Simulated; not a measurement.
Strongest site found for several adsorbates on fcc Pd (111).

These are PBE (plane waves to 420 eV, PAW) values and carry that method's errors.

Counted are starts at which the adsorbate stayed whole and on top. Thin slabs; no dispersion, zero-point or thermal terms; negative values mean binding.

```
adsorbate, area an adsorbate          reference  bonded to  E_ads (eV)  shortest bond to the host (Å)
----------------------------  -----------------  ---------  ----------  -----------------------------
S, 27 Å²                                ⅛ S8(g)       3 Pd       -1.90                           2.25
CO, 27 Å²                                 CO(g)       3 Pd           ?                           2.07
S, 7 Å²                                 ⅛ S8(g)       3 Pd       -0.12                           2.43
Cl, 7 Å²                               ½ Cl2(g)         Pd       -0.12                           2.32
H, 27 Å²                                ½ H2(g)       3 Pd       -0.62                           1.81
Cu, 7 Å²                      an atom of fcc Cu       3 Pd       -0.03                              ?
F, 7 Å²                                 ½ F2(g)       2 Pd       -1.52                              ?
F, 27 Å²                                ½ F2(g)       3 Pd       -2.08                           2.25
Cl, 27 Å²                              ½ Cl2(g)       3 Pd           ?                              ?
```

Some entries are withheld; supply them.


- CO, 27 Å², E_ads (eV): -1.99
- Cu, 7 Å², shortest bond to the host (Å): 2.61
- F, 7 Å², shortest bond to the host (Å): 2.08
- Cl, 27 Å², E_ads (eV): -1.65
- Cl, 27 Å², shortest bond to the host (Å): 2.44
